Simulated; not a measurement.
**MgSe: stress against strain**

MgSe (rock salt, Fm-3m, 19.588 Å³/atom at rest, cube axes along x, y and z) under a strain ε along a cube axis (axis z), the other axes held. LDA in a plane-wave DFT program (PAW, default set), 420 eV, 11×11×11 Γ-centred mesh, Fermi-Dirac smearing 0.05 eV; ions are relaxed within the symmetry of each cell. Stress is positive for a compressed cell.

Here s stands for strain and y for stress zz.

```
strain (%)  stress zz (GPa)
----------  ---------------
-1.50                  2.22
-1.00                  1.44
-0.50                  0.70
0.00                   0.00
0.50                  -0.66
1.00                  -1.28
1.50                  -1.86
3.00                      ?
```

Q: Fit y against s with a straight line, and predict the withheld value at s = 3.00.

A: Means: s 0, y 0.080. About the means, the sum of products is -9.5200 and the sum of squares of s is 7.0000; the slope is their ratio. Least squares gives y = 0.080 - 1.3600·s. Residuals (row less fit): 0.100, 0.000, -0.060, -0.080, -0.060, 0.000, 0.100; standard error 0.082 (degrees of freedom: 5). The slope gives the elastic constant C11 = 136 ± 3 GPa. At the withheld row, y = 0.080 - 1.3600 × 3.0 = -4.000 GPa. The calculation gives -3.41 GPa, 0.590 GPa above the prediction (10.5 % of the range of y with the withheld value included). The row lies outside the fitted rows, so this is an extrapolation. From the scatter of the fitted rows alone, a prediction at this place has a standard error of 0.128 GPa, so the miss is 4.6 times that.

One order more, fitted to all 13 runs of the series, follows each within 0.02, so the miss is the next term of a smooth law. Rows are the converged runs of the series near zero and its far end; series whose fitted rows scatter by over a few per cent of the range, as at a crossing or softening among them, aren't shown in this form. Most that stay on the fit to the last digits aren't either.
